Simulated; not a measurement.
Step by step: formation energy of B6C (Fd-3) from the elements

Subject: the formation energy of B6C (Fd-3) from the elements. Reaction: C (graphite) + 6 B (R-3m) → B6C (Fd-3). A negative value means that the right-hand side lies lower. The value is per atom of the solid.

B6C (Fd-3), 28 atoms in the primitive cell, a quarter of the conventional one; this is a structure built by hand that this text hasn't matched to a measured one. Conventional cell: a = b = c = 12.729 Å, α = β = γ = 90.00°.

Method: PAW, neutral cells at 0 K with nuclei at rest, on structures from PBE+D3(BJ). The program runs with its PAW set soft_1. Other levels take these structures. The lattices are those relaxed with PBE+D3(BJ), so at other levels the solids can be strained, which adds to the spread. Larger cells are relaxed from a start prepared with the learned potential CHGNet, on a coarser mesh till forces fall under 0.03 eV/Å, which some starts already meet. Space groups of crystals are read within 0.01 Å.

Total energies of the cells in eV, at zero smearing width. They compare only within one column; the weights balance every element.

```
cell          atoms  weight    r2SCAN+D4         RPBE
------------  -----  ------  -----------  -----------
B6C (Fd-3)       28      +1  -4728.57669  -4744.01193
C (graphite)      4      −1  -1006.95900  -1008.87321
B (R-3m)         12      −2  -1879.72327  -1884.00374
```

r2SCAN+D4: (-4728.57669) − (-1006.95900) − 2 × (-1879.72327) = 37.829 eV; dividing by 28 atoms gives 1.35 eV/atom.

RPBE: (-4744.01193) − (-1008.87321) − 2 × (-1884.00374) = 32.869 eV; dividing by 28 atoms gives 1.17 eV/atom.

What follows from the r2SCAN+D4 value: A formula unit of B6C has 7 atoms, so it forms with 1.3510 × 7 = 9.457 eV, or 912.5 kJ/mol at 96.485 kJ/mol per eV.
